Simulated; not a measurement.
The reference is PbS in the rock salt structure (space group Fm-3m, No. 225; a = 5.9027 Å).

Now apply this change: the cell is scaled by 1.0333 in all directions; the atoms relax in the strained cell.

Levels (PAW): PBEsol (420 eV, scalar-relativistic without spin-orbit coupling); r2SCAN (500 eV, scalar-relativistic without spin-orbit coupling); HSE06 (420 eV, no spin-orbit coupling).

One geometry, relaxed with PBEsol, under each level:

| level | band gap | lowest conduction level above the VBM at special points | electron mass | hole mass | pressure |
|---|---|---|---|---|---|
| PBEsol | 0.52 eV | L 0.52 eV; W 2.23 eV; U 3.32 eV; K 3.32 eV | 0.17 mₑ along k, 0.15 mₑ across (at L) | 0.21 mₑ along k, 0.14 mₑ across (at L) | -4.76 GPa |
| r2SCAN | 0.90 eV | L 0.90 eV; W 2.58 eV; U 3.68 eV; K 3.68 eV | 0.23 mₑ along k, 0.17 mₑ across (at L) | 0.31 mₑ along k, 0.15 mₑ across (at L) | -3.14 GPa |
| HSE06 | ? | ? | – | – | – |

**Question.** Give the withheld HSE06 results.

**Answer.** 
- HSE06, band gap: 1.11 eV
- HSE06, lowest conduction level above the VBM at special points: L 1.11 eV; W 2.90 eV; U 4.03 eV; Γ 5.87 eV

Single points use the geometry relaxed with PBEsol. Their cutoffs differ, which shifts pressures a little. HSE06 gaps are upper bounds (no full band path). With Pb present, leaving out spin-orbit coupling can change the band edges. Masses are band curvatures over ±0.01 Å⁻¹ around the edge. Along k means along the line from Γ to the band edge. Whether these cells are dynamically stable was not tested.
